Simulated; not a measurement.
Thickness series in Fe

Take Fe in the bcc (W type) structure (space group Im-3m, No. 229; a = 2.8316 Å; ferromagnetic) as the base. Axes: x, y, z lie along the cube axes.

Free-standing slabs (1 atom(s) a layer) normal to [110] with 15 Å of vacuum; in-plane cell held at bulk.

All numbers come from PBE/PAW, no spin-orbit coupling, earlier PAW set.

Notes on the quantities. excess energy per area of both faces: slab less bulk energy over the cell's area: twice a surface energy; uncertain by up to 0.2 J/m²; layer's space group: with vacuum.

```csv
variant,excess energy per area of both faces,largest site moment,layer's space group,thickness between the outermost nuclei,shortest interatomic distance
base,–,2.22 μB,–,–,2.452 Å
1 layer,–,2.81 μB,Cmmm (No. 65),–,2.452 Å
2 layers,4.94 J/m²,2.59 μB,Cmme (No. 67),1.97 Å,?
3 layers,5.0 J/m²,2.62 μB,Cmmm (No. 65),4.04 Å,2.452 Å
4 layers,5.0 J/m²,2.56 μB,Cmme (No. 67),6.01 Å,?
5 layers,5.1 J/m²,2.55 μB,Cmmm (No. 65),8.01 Å,2.448 Å
6 layers,5.0 J/m²,2.54 μB,Cmme (No. 67),9.99 Å,2.438 Å
7 layers,5.0 J/m²,2.56 μB,Cmmm (No. 65),12.00 Å,?
```

### Question
Some entries are withheld; estimate them.

### Answer

- 2 layers, shortest interatomic distance: 2.424 Å
- 4 layers, shortest interatomic distance: 2.445 Å
- 7 layers, shortest interatomic distance: 2.444 Å

The magnetic state is the one reached from the starting moments; the real material's order can differ, and small cells can't hold many antiferromagnetic ones. The excess energy carries the mismatch between the slab's and the bulk's meshes. No phonon test of stability was made.
